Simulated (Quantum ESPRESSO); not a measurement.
**Input and output of a self-consistent single point for HfRh3 (Pm-3m, 4 atoms in the cell) (Quantum ESPRESSO)**

Method of the run: PBEsol, SSSP 1.1.2 efficiency (PBE) pseudopotentials (plane waves; Quantum ESPRESSO).

Input:

```fortran
&CONTROL
   calculation = 'scf'
   prefix = 'HfRh3'
   outdir = './out'
   pseudo_dir = './'
   tprnfor = .true.
   tstress = .true.
/
&SYSTEM
   ibrav = 0
   nat = 4
   ntyp = 2
   ecutwfc = 60
   occupations = 'smearing'
   smearing = 'marzari-vanderbilt'
   degauss = 0.0036749
   input_dft = 'pbesol'
/
&ELECTRONS
   conv_thr = 1.0e-11
/
ATOMIC_SPECIES
Hf   178.4900  Hf-sp.oncvpsp.upf
Rh   102.9055  Rh_ONCV_PBE-1.0.oncvpsp.upf
ATOMIC_POSITIONS {crystal}
Hf    0.000000000    0.000000000    0.000000000
Rh    0.500000000    0.000000000    0.500000000
Rh    0.000000000    0.500000000    0.500000000
Rh    0.500000000    0.500000000    0.000000000
K_POINTS {automatic}
11 11 11  0 0 0
CELL_PARAMETERS {bohr}
   7.396803792     0.000000000     0.000000000
   0.000000000     7.396803792     0.000000000
   0.000000000     0.000000000     7.396803792
```

Output (repeated stretches shortened):

```
     Message from routine setup:
     using ibrav=0 with symmetry is DISCOURAGED, use correct ibrav instead
     G-vector sticks info
     --------------------
     sticks:   dense  smooth     PW     G-vecs:    dense   smooth      PW
     Sum        1041    1041    305                25413    25413    4067

     bravais-lattice index     =            0
     lattice parameter (alat)  =       7.3968  a.u.
     unit-cell volume          =     404.6992 (a.u.)^3
     number of atoms/cell      =            4
     number of atomic types    =            2
     number of electrons       =        63.00
     number of Kohn-Sham states=           38
     kinetic-energy cutoff     =      60.0000  Ry
     charge density cutoff     =     240.0000  Ry
     scf convergence threshold =      1.0E-11
     mixing beta               =       0.7000
     number of iterations used =            8  plain     mixing
     Exchange-correlation= PBESOL
                           (   1   4  10   8   0   0   0)

     crystal axes: (cart. coord. in units of alat)
               a(1) = (   1.000000   0.000000   0.000000 )
               a(2) = (   0.000000   1.000000   0.000000 )
               a(3) = (   0.000000   0.000000   1.000000 )

     reciprocal axes: (cart. coord. in units 2 pi/alat)
               b(1) = (  1.000000  0.000000  0.000000 )
               b(2) = (  0.000000  1.000000  0.000000 )
               b(3) = (  0.000000  0.000000  1.000000 )

     ./Hf-sp.oncvpsp.upf
     Pseudo is Norm-conserving + core correction, Zval = 12.0
     Using radial grid of 1656 points,  8 beta functions with:

     ./Rh_ONCV_PBE-1.0.oncvpsp.upf
     Pseudo is Norm-conserving, Zval = 17.0
     Using radial grid of 1442 points,  6 beta functions with:

     atomic species   valence    mass     pseudopotential
     Hf               12.00   178.49000     Hf( 1.00)
     Rh               17.00   102.90550     Rh( 1.00)

     48 Sym. Ops., with inversion, found

   Cartesian axes

     site n.     atom                  positions (alat units)
         1        Hf     tau(   1) = (   0.0000000   0.0000000   0.0000000  )
         2        Rh     tau(   2) = (   0.5000000   0.0000000   0.5000000  )
         3        Rh     tau(   3) = (   0.0000000   0.5000000   0.5000000  )
         4        Rh     tau(   4) = (   0.5000000   0.5000000   0.0000000  )

     number of k points=    56  Marzari-Vanderbilt smearing, width (Ry)=  0.0037
                       cart. coord. in units 2pi/alat
        k(    1) = (   0.0000000   0.0000000   0.0000000), wk =   0.0015026
        k(    2) = (   0.0000000   0.0000000   0.0909091), wk =   0.0090158
        k(    3) = (   0.0000000   0.0000000   0.1818182), wk =   0.0090158
   [... 53 lines left out ...]

     Dense  grid:    25413 G-vectors     FFT dimensions: (  40,  40,  40)

     Initial potential from superposition of free atoms

     starting charge      62.9968, renormalised to      63.0000

     Self-consistent Calculation

     iteration #  1     ecut=    60.00 Ry     beta= 0.70
     Davidson diagonalization with overlap
     ethr =  1.00E-02,  avg # of iterations =  2.9

     Threshold (ethr) on eigenvalues was too large:
     Diagonalizing with lowered threshold

     Davidson diagonalization with overlap
     ethr =  3.77E-04,  avg # of iterations =  2.0

     total energy              =    -762.93538299 Ry
     estimated scf accuracy    <       0.23492934 Ry

     iteration #  2     ecut=    60.00 Ry     beta= 0.70
     Davidson diagonalization with overlap
     ethr =  3.73E-04,  avg # of iterations =  3.6

     total energy              =    -762.83384333 Ry
     estimated scf accuracy    <       1.23364907 Ry

     iteration #  3     ecut=    60.00 Ry     beta= 0.70
     Davidson diagonalization with overlap
     ethr =  3.73E-04,  avg # of iterations =  2.7

     total energy              =    -763.04670389 Ry
     estimated scf accuracy    <       0.02040878 Ry

   [... 5 blocks of this kind left out ...]

     iteration #  9     ecut=    60.00 Ry     beta= 0.70
     Davidson diagonalization with overlap
     ethr =  3.41E-12,  avg # of iterations =  2.1

     total energy              =    -763.04933361 Ry
     estimated scf accuracy    <          1.1E-10 Ry

     iteration # 10     ecut=    60.00 Ry     beta= 0.70
     Davidson diagonalization with overlap
     ethr =  1.67E-13,  avg # of iterations =  2.2

     End of self-consistent calculation

          k = 0.0000 0.0000 0.0000 (  3191 PWs)   bands (ev):

   -57.3324 -57.2541 -57.2541 -40.1549 -25.2744 -25.2744 -25.2744 -25.0460
   -25.0460 -25.0460 -24.8970 -24.8970 -24.8970  -8.8969  -8.8969  -8.8969
    13.4310  15.5528  15.5528  15.6723  16.0724  16.0724  16.0724  18.9537
    18.9537  18.9537  20.7813  20.7813  21.6821  22.1284  22.1284  22.1284
    24.6870  24.6870  24.6870  25.2779  25.2779  27.1186

          k = 0.0000 0.0000 0.0909 (  3155 PWs)   bands (ev):

   -57.3310 -57.2555 -57.2541 -40.1550 -25.2700 -25.2700 -25.2671 -25.0473
   -25.0473 -25.0465 -24.9048 -24.9002 -24.9002  -8.9038  -8.8982  -8.8982
    13.5469  15.6218  15.6368  15.7389  16.1168  16.1447  16.1447  18.8860
    18.9993  18.9993  20.7035  20.7932  21.6010  21.8125  21.8125  22.1286
    24.0212  24.6755  24.6755  25.1862  25.4982  27.0953

   [... 54 blocks of this kind left out ...]

     the Fermi energy is    20.9624 ev

!    total energy              =    -763.04933361 Ry
     estimated scf accuracy    <          3.7E-13 Ry
     smearing contrib. (-TS)   =       0.00001631 Ry
     internal energy E=F+TS    =    -763.04934992 Ry

     The total energy is F=E-TS. E is the sum of the following terms:
     one-electron contribution =    -174.57917437 Ry
     hartree contribution      =     126.00076311 Ry
     xc contribution           =     -93.71546491 Ry
     ewald contribution        =    -620.75547376 Ry

     convergence has been achieved in  10 iterations

     Forces acting on atoms (cartesian axes, Ry/au):

     atom    1 type  1   force =     0.00000000    0.00000000    0.00000000
   [... zero for the other atoms too ...]

     Total force =     0.000000     Total SCF correction =     0.000000

          total   stress  (Ry/bohr**3)                   (kbar)     P=      -41.92
  -0.00028497   0.00000000   0.00000000          -41.92        0.00        0.00
   0.00000000  -0.00028497   0.00000000            0.00      -41.92        0.00
   0.00000000   0.00000000  -0.00028497            0.00        0.00      -41.92

   JOB DONE.
```

The run converged in 10 iterations.

The starting cell comes from a database of computed structures (which also holds hypothetical and non-ambient phases and stackings), without a prior relaxation at this level. Spin polarisation is off. With a pressure of about -4 GPa the cell is away from its equilibrium volume at this level.

Cost on one core of a shared machine: roughly 60 s.
